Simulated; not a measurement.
# PbTiO3, pressure series

Start from PbTiO3 in the cubic perovskite structure (space group Pm-3m, No. 221).

```
CELL_PARAMETERS angstrom
      3.91951     0.00000     0.00000
      0.00000     3.91951     0.00000
      0.00000     0.00000     3.91951
ATOMIC_POSITIONS crystal
  Pb 0.00000 0.00000 0.00000
  Ti 0.50000 0.50000 0.50000
  O  0.00000 0.50000 0.50000
  O  0.50000 0.50000 0.00000
  O  0.50000 0.00000 0.50000
```

Cell and atoms are relaxed at each pressure.

Computed with Kohn–Sham DFT with the PBEsol functional, run with PAW and 420 eV plane waves, no SOC, earlier PAW set.

```csv
P (GPa),V (Å³/atom)
-2.00,12.173
-1.00,12.107
0.89,11.988
2.10,11.914
4.50,11.776
9.00,11.538
15.00,11.256
22.50,10.947
30.00,10.677
```

Question: Fit a third-order Birch–Murnaghan equation of state.

Answer: Least squares on P(V) = (3B₀/2)[(V₀/V)^(7/3) − (V₀/V)^(5/3)]·[1 + (3/4)(B₀′ − 4)((V₀/V)^(2/3) − 1)] gives V₀ = 12.04 Å³/atom, B₀ = 191 GPa and B₀′ = 4.4.

Between the base and pressure 22.5 GPa the gap moves from 1.58 eV to 1.39 eV, a mean slope of -8.3 meV/GPa.

Spin-orbit coupling, missing from the scalar runs, can matter with Pb. Load acts through the strain it causes; cell and atoms are relaxed under it. Stability against distortions was not tested. No other phases were tried under pressure. All final runs are without spin polarisation. Many cubic perovskites are stable only at high temperature; tilts and polar distortions were not tested. This is not the structure that PbTiO3 has at room temperature and ambient pressure.
